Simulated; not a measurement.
Zinc-blende CdSe under load (space group I-4m2; the cell is strongly flattened along z, far beyond small elastic strains), r2SCAN with spin-orbit coupling, rigid bands. Condition of this run: uniaxial stress zz = 2 GPa (compression positive) (the target of the relaxation). Band gap 0.71 eV, N_c = 7.45e17 cm⁻³ and N_v = 7.38e18 cm⁻³ at 300 K, conductivity masses along y (a = (0.00, 3.26, 2.63) Å; b = (3.26, 0.00, 2.63) Å; c = (3.26, 3.26, 0.00) Å) of 0.104 mₑ (electrons) and 0.747 mₑ (holes). Take k_BT = 0.02585 eV.

Question: Find the intrinsic carrier density and the intrinsic Fermi level.

Answer: n_i = √(N_c N_v) exp(−E_g/2k_BT) = 2.34e18 × exp(−13.73) = 2.5e12 cm⁻³. The level lies (k_BT/2) ln(N_v/N_c) = 30 meV from mid-gap (positive towards the conduction band). Each 0.1 eV added to the gap lowers n_i by a factor of 6.9.

Question: What thermal injection velocity √(2k_BT/πm) limits a ballistic channel along the direction named?

Answer: 1.67e7 cm/s for electrons and 6.22e6 cm/s for holes, a ratio of √(m_h/m_e) = 2.68, for dilute carriers.

Rigid bands with the computed gap, which r2SCAN puts too low for CdSe, so the real n_i would be orders of magnitude smaller; masses take one relaxation time for all states.
